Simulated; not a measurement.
Starting structure for Br on the 1x1 (0001) surface of hcp Co, ferromagnetic, one in a 2x2 cell, started at the site 'bridge Co-Co (span 2.5 Å)'.

```xyz
17
Lattice="4.9858 0.0000 0.0000 -2.4929 4.3179 0.0000 0.0000 0.0000 25.5000" Properties=species:S:1:pos:R:3 pbc="T T T"
Co     1.2465     0.7196     9.7630
Co     0.0000     2.8786     9.7630
Co     3.7394     0.7196     9.7630
Co     2.4929     2.8786     9.7630
Co     0.0000     1.4393    11.7164
Co    -1.2465     3.5982    11.7164
Co     2.4929     1.4393    11.7164
Co     1.2465     3.5982    11.7164
Co     1.2465     0.7196    13.7836
Co     0.0000     2.8786    13.7836
Co     3.7394     0.7196    13.7836
Co     2.4929     2.8786    13.7836
Co     0.0000     1.4393    15.7370
Co    -1.2465     3.5982    15.7370
Co     2.4929     1.4393    15.7370
Co     1.2465     3.5982    15.7370
Br     0.6232     0.3598    17.9371
```

Computed with PBE (plane waves to 420 eV, PAW).

Slab: 17 atoms, 6.0 Å thick at the start under the adsorbate (thin: gaps and levels are the slab's own); k 7x7x1, smearing 0.1 eV, dipole-corrected; 8 atoms held, the rest relaxed; symmetry of the start imposed; spin-polarised, no spin-orbit, no U, no dispersion correction. Held atoms (counted from 1): 1, 2, 3, 4, 5, 6, 7, 8.

### Question
Which atoms move most when this structure relaxes, how far, and what energy is gained?

### Answer
the energy falls by 0.15 eV. The run ends with a moment of 26.7 μB a cell. At the end it is bonded to 3 Co. In PBE it is, or lies within 0.03 eV of, the lowest of the starts that converged. Moves over a fifth of the largest (Å, atoms counted from 1):

```csv
atom,Δx,Δy,Δz
Br17,-0.61,-0.35,-0.17
```

Path of the relaxation:

```csv
step,E − E_final (eV),largest force component (eV/Å)
1,0.152,0.676
2,0.111,0.214
3,0.103,0.064
4,0.083,0.141
5,0.041,0.180
6,0.005,0.066
7,0.000,0.008
```
